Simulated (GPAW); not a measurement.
Worked example: band-structure calculation of Ce₂NiGe₃ (P-6m2, 6 atoms in the cell) in GPAW.

Computed with LDA (Perdew-Wang 92), GPAW PAW datasets LDA (gpaw-data 1.0.1) (plane waves; GPAW).

```
Ce2NiGe3
1.0
    4.24044     0.00000     0.00000
   -2.12022     3.67233     0.00000
    0.00000     0.00000     7.92569
Ce Ni Ge
2 1 3
Cartesian
  2.12022   1.22411   1.86610
  2.12022   1.22411   6.05959
  0.00000   0.00000   0.00000
  0.00000   0.00000   3.96285
  0.00000   2.44822   0.00000
  0.00000   2.44822   3.96285
```

Reference input (self-consistent single point, DFT LDA (Perdew-Wang 92), plane waves, GPAW PAW datasets LDA (gpaw-data 1.0.1)): mode = pw; ecut = 800 eV; xc = LDA; kpts = 6 6 3; mesh shift (steps) = 0 0 0; occupations.name = methfessel-paxton; occupations.width = 0.272 eV; occupations.order = 0; nbands = -14; convergence.forces = 0.001 eV/Å; symmetry.symmorphic = false; symmetry.tolerance = 0.0005. This run's input differs from it in these lines:

```diff
@@ -1,2 +1,3 @@
 from ase import Atoms
+from ase.dft.bandgap import bandgap
 from ase.units import GPa
@@ -35 +36,8 @@
 
+path = atoms.cell.bandpath(npoints=40)
+nscf = calc.fixed_density(kpts=path, symmetry='off', nbands=36, convergence={'bands': 31}, eigensolver={'name': 'davidson', 'niter': 3})
+bs = nscf.band_structure()
+print('Path:', path.path)
+bandgap(nscf)
+bandgap(nscf, direct=True)
+
```

Output, abridged:

```
     iter     time        total  log10-change:
                         energy   eigst   dens  force
iter:   1 --:--:--   -45.896374
iter:   2 --:--:--   -43.054898   -0.43  -1.30
iter:   3 --:--:--   -47.648023   -0.22  -1.32
iter:   4 --:--:--   -41.264463   -0.89  -1.13
iter:   5 --:--:--   -41.258544   -1.16  -1.47
   [... 6 lines left out ...]
iter:  12 --:--:--   -41.165592   -2.51  -2.21
iter:  13 --:--:--   -41.192800   -2.90  -2.33
iter:  14 --:--:--   -41.160128   -2.78  -2.47
iter:  15 --:--:--   -41.159386   -3.32  -2.77
iter:  16 --:--:--   -41.170932c  -3.64  -2.73
iter:  17 --:--:--   -41.164464c  -3.71  -3.00
   [... lines left out ...]
iter:  28 --:--:--   -41.167861c  -5.63  -3.93
iter:  29 --:--:--   -41.167812c  -5.81  -4.34c
iter:  30 --:--:--   -41.167805c  -5.96  -4.56c
iter:  31 --:--:--   -41.167743c  -6.03  -4.61c
iter:  32 --:--:--   -41.167737c  -6.09  -4.79c
iter:  33 --:--:--   -41.167772c  -6.35  -4.97c
   [... 18 lines left out ...]
iter:  52 --:--:--   -41.167774c  -7.05  -6.83c
iter:  53 --:--:--   -41.167774c  -7.12  -6.91c
iter:  54 --:--:--   -41.167774c  -7.09  -7.00c
iter:  55 --:--:--   -41.167774c  -7.29  -7.07c
iter:  56 --:--:--   -41.167774c  -7.43c -7.09c
iter:  57 --:--:--   -41.167774c  -7.49c -7.17c -6.17c
Converged after 57 iterations.

Dipole moment: (3.789938, -2.188130, 0.000000) |e|*Ang

Energy contributions relative to reference atoms: (reference = -694205.152864)

Kinetic:        +29.296994
Potential:      -23.630130
External:        +0.000000
XC:             -47.119756
Entropy (-ST):   -0.336544
Local:           +0.453391
SIC:             +0.000000
--------------------------
   [... lines left out ...]
Free energy:    -41.336046
Fermi level: 9.65849
No gap
Atomic positions and initial magnetic moments
   [... lines left out ...]
iter:  98 --:--:--   -41.011469c  -6.48       c
iter:  99 --:--:--   -41.011468c  -6.49       c
iter: 100 --:--:--   -41.011468c  -6.51       c

Did not converge!

Here are some tips:

1) Make sure the geometry and spin-state is physically sound.
2) Use less aggressive density mixing.
3) Solve the eigenvalue problem more accurately at each scf-step.
4) Use a smoother distribution function for the occupation numbers.
5) Try adding more empty states.
6) Use enough k-points.
7) Don't let your structure optimization algorithm take too large steps.
8) Solve the Poisson equation more accurately.
9) Better initial guess for the wave functions.

See details here:

    https://gpaw.readthedocs.io/documentation/convergence.html

Traceback (most recent call last):
   [... frames left out ...]
gpaw.KohnShamConvergenceError: Did not converge!  See text output for help.
```

The self-consistent stage converged in 57 iterations. The band stage at fixed density then stopped at its limit of 100 iterations (maxiter = 100), so no band structure was obtained; "No gap" comes from the self-consistent mesh. The energies of the band stage belong to the k-points of the path and aren't comparable with the self-consistent total energy. GPAW prints stress with tension positive. 

The starting cell comes from a database of computed structures (which also holds hypothetical and non-ambient phases and stackings), without a prior relaxation at this level. The run is spin-paired, with no magnetic order tried for the Ce 4f or Ni 3d electrons, and spin-orbit coupling is off.

Cost on one core of a shared machine: roughly 20 min.
